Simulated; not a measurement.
## Stackings of Mg-slab on GaN-ML

Shifts are of the upper layer in fractions of its own cell; each row is held in its registry by symmetry or ends near it. The vacuum step is the top level less the bottom one. Sheets (the planes next to the gap being Ga/N below and Mg above; GaN-ML a predicted or substrate-bound sheet, here free; layers strained to one cell).

Methods: PBE+D3(BJ) (plane waves to 420 eV, PAW); PBE (plane waves to 420 eV, PAW); r2SCAN (plane waves to 500 eV, PAW). Geometries and values that name no level are of the first. Spin–orbit coupling is left out. A dipole correction is on.

| registry and contact | space group | spacing (Å) | energy over the lowest (meV/Å²) | vacuum step (eV) |
|---|---|---|---|---|
| antiparallel, no shift, started at 3.1 Å; facing Mg atop N | P3m1 | … | 0.0 | +0.40 |
| antiparallel, shifted by (1/3,2/3), started at 3.1 Å; facing atoms over hollows or bridges | P3m1 | 3.25 | 29.0 | +0.02 |
| antiparallel, shifted by (2/3,1/3), started at 3.1 Å; facing Mg atop Ga | P3m1 | 3.50 | 32.4 | +0.07 |
| parallel, no shift, started at 3.5 Å; facing Mg atop Ga | P3m1 | 3.55 | 33.2 | +0.05 |
| parallel, shifted by (1/3,2/3), started at 3.1 Å; facing Mg atop N | P3m1 | 2.44 | 2.9 | +0.46 |
| parallel, shifted by (2/3,1/3), started at 3.1 Å; facing atoms over hollows or bridges | P3m1 | 3.14 | 27.2 | +0.01 |

**Question.** Fill in the missing entries.

**Answer.** 
- antiparallel, no shift, started at 3.1 Å; facing Mg atop N, spacing (Å): 2.39
